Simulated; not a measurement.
Starting structure for the (32-51) surface of hcp Mg in its 1x1 cell, outermost plane spacing 0.11 Å in the ideal cut.

```
CELL_PARAMETERS angstrom
      7.58446     0.00000     0.00000
     -2.53528     9.59329     0.00000
      0.00000     0.00000    26.50000
ATOMIC_POSITIONS crystal
  Mg 0.41822 0.83797 0.30757
  Mg 0.98550 0.77315 0.31154
  Mg 0.82193 0.44909 0.33138
  Mg 0.38922 0.38427 0.33534
  Mg 0.22565 0.06021 0.35518
  Mg 0.79294 0.99539 0.35915
  Mg 0.62937 0.67133 0.37899
  Mg 0.19665 0.60651 0.38296
  Mg 0.03308 0.28245 0.40279
  Mg 0.60037 0.21763 0.40676
  Mg 0.43680 0.89357 0.42660
  Mg 0.00409 0.82875 0.43057
  Mg 0.84052 0.50469 0.45041
  Mg 0.40780 0.43987 0.45437
  Mg 0.24423 0.11581 0.47421
  Mg 0.81152 0.05099 0.47818
  Mg 0.64795 0.72693 0.49802
  Mg 0.21524 0.66211 0.50198
  Mg 0.05167 0.33804 0.52182
  Mg 0.61896 0.27323 0.52579
  Mg 0.45539 0.94916 0.54563
  Mg 0.02267 0.88435 0.54959
  Mg 0.85910 0.56028 0.56943
  Mg 0.42639 0.49547 0.57340
  Mg 0.26282 0.17140 0.59324
  Mg 0.83011 0.10659 0.59721
  Mg 0.66654 0.78252 0.61704
  Mg 0.23382 0.71771 0.62101
  Mg 0.07025 0.39364 0.64085
  Mg 0.63754 0.32883 0.64482
  Mg 0.47397 0.00476 0.66466
  Mg 0.04126 0.93995 0.66862
  Mg 0.87769 0.61588 0.68846
  Mg 0.44497 0.55107 0.69243
```

All values below come from PBE (plane waves to 420 eV, PAW).

Slab: 34 atoms, 10.2 Å thick at the start (thin: gaps and levels are the slab's own); k 5x4x1, smearing 0.1 eV, dipole-corrected; all atoms relaxed; held to the start's symmetry, so lower structures may exist; no spin, no spin-orbit, no U.

**Question.** Which atoms move most when this structure relaxes, how far, and what energy is gained?

**Answer.** the energy falls by 0.12 eV. Moves over a fifth of the largest (Å, atoms counted from 1):

| atom | Δx | Δy | Δz |
|---|---|---|---|
| Mg1 | -0.06 | 0.04 | 0.15 |
| Mg34 | 0.06 | -0.04 | -0.15 |
| Mg2 | 0.05 | 0.01 | 0.11 |
| Mg33 | -0.05 | -0.01 | -0.11 |
| Mg3 | -0.03 | 0.04 | 0.08 |
| Mg5 | -0.03 | 0.04 | -0.08 |
| Mg30 | 0.03 | -0.04 | 0.08 |
| Mg32 | 0.03 | -0.04 | -0.08 |
| Mg4 | 0.03 | 0.01 | 0.08 |
| Mg10 | 0.01 | -0.04 | -0.07 |
| Mg25 | -0.01 | 0.04 | 0.07 |
| Mg31 | -0.03 | -0.01 | -0.08 |
| Mg9 | -0.01 | -0.01 | -0.06 |
| Mg26 | 0.01 | 0.01 | 0.06 |
| Mg7 | -0.02 | 0.02 | -0.05 |
| Mg8 | 0.02 | -0.05 | 0.01 |
| Mg11 | -0.02 | 0.02 | 0.04 |
| Mg12 | 0.03 | 0.00 | 0.04 |
| Mg23 | -0.03 | 0.00 | -0.04 |
| Mg24 | 0.02 | -0.02 | -0.04 |
| Mg27 | -0.02 | 0.05 | -0.01 |
| Mg28 | 0.02 | -0.02 | 0.05 |
| Mg15 | 0.00 | 0.03 | -0.02 |
| Mg17 | -0.02 | 0.02 | -0.03 |
| Mg18 | 0.02 | -0.02 | 0.03 |
| Mg20 | 0.00 | -0.03 | 0.02 |

Path of the relaxation:

```tsv
step	E − E_final (eV)	largest force component (eV/Å)
1	0.119	0.181
2	0.029	0.103
3	0.001	0.021
4	0.000	0.008
```
